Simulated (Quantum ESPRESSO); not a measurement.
Habitual settings against a tight run: a (001) slab of CsPbCl3 (cut from a parent of space group no. 221; 5 atoms in the cell)

Self-consistent single point.

```yaml
crystal:
  lattice:
    - [5.67984, 0.00000, 0.00000]
    - [0.00000, 5.67984, 0.00000]
    - [0.00000, 0.00000, 16.83990]
  atoms:
    - { symbol: Cs, position: [0.00759, 0.98092, 0.58694] }
    - { symbol: Pb, position: [0.50956, 0.50387, 0.41468] }
    - { symbol: Cl, position: [0.01134, 0.50205, 0.41310] }
    - { symbol: Cl, position: [0.48594, 0.00122, 0.41475] }
    - { symbol: Cl, position: [0.48556, 0.51193, 0.58621] }
```

Method: PBEsol, PseudoDojo standard norm-conserving (PBESOL) pseudopotentials (plane waves; Quantum ESPRESSO).

Base settings: ecutwfc = 65 Ry; occupations = smearing; smearing = marzari-vanderbilt; degauss = 0.0073499 Ry; potentials = {Cs: Cs.upf, Pb: Pb.upf, Cl: Cl.upf}; K_POINTS = automatic 3 3 1 0 0 0; conv_thr = 1e-10 Ry; mixing_beta = 0.3.

Tight run (finer mesh or higher cutoff; not a proven limit): ecutwfc: 65 Ry → 91 Ry; conv_thr: 1e-10 Ry → 7.3e-11 Ry; K_POINTS: automatic 3 3 1 0 0 0 → automatic 5 5 1 0 0 0. It gave top of the valence band (on the code's own zero) -2.63 eV; gap on the k-point mesh 3.22 eV; pressure averaged over the cell with its vacuum -0.74 GPa; largest force (vector length) 0.617 eV/Å.

Quick runs, as changes from the base:
- A: the base itself
- B: conv_thr: 1e-10 Ry → 7.3e-06 Ry; K_POINTS: automatic 3 3 1 0 0 0 → automatic 4 4 1 0 0 0
- C: ecutwfc: 65 Ry → 52 Ry; smearing: marzari-vanderbilt → gaussian; degauss: 0.0073499 Ry → 0.0147 Ry; K_POINTS: automatic 3 3 1 0 0 0 → automatic 2 2 1 0 0 0

Gaps and valence-band tops are read on each run's own mesh. The odd meshes (3 × 3, and 5 × 5 in the tight run) leave out the zone-boundary points that the even ones hold, and miss the band edges here. So the tight run's gap is too wide, and the negative gap differences of B and C don't mean that their gaps are worse.

The count of work is k-points × plane waves × bands × iterations; it is no time. Core times come from one kind of shared machine and are given to one figure; runs under 30 s give none.

The starting cell comes from a database of computed structures (which also holds hypothetical and non-ambient phases and stackings), without a prior relaxation at this level. The slab is cut from that crystal, and its faces are unrelaxed. Its atoms were displaced at random. Spin-orbit coupling is off. Spin polarisation is off, though cut faces can carry moments; a gap of a slab can lie between surface states. The two faces of this cut differ, and no dipole correction was used.

```
run  energy less tight (meV/atom)  largest miss in a force vector (eV/Å)  gap on the mesh less tight (eV)  count of work / tight  core time / tight (rough)
---  ----------------------------  -------------------------------------  -------------------------------  ---------------------  -------------------------
A                           -11.1                                  0.029                            0.576                   0.22                        0.2
B                             3.8                                  0.023                           -0.491                   0.23                        0.2
C                            75.9                                  0.157                           -0.576                   0.13                       0.09
```

Among the runs at the tight run's level, the energy misses run in size from 3.8 to 75.9 meV/atom.

Left out of this page: 3 runs of the series outside the window shown, repeating another row's setting, or not comparable.
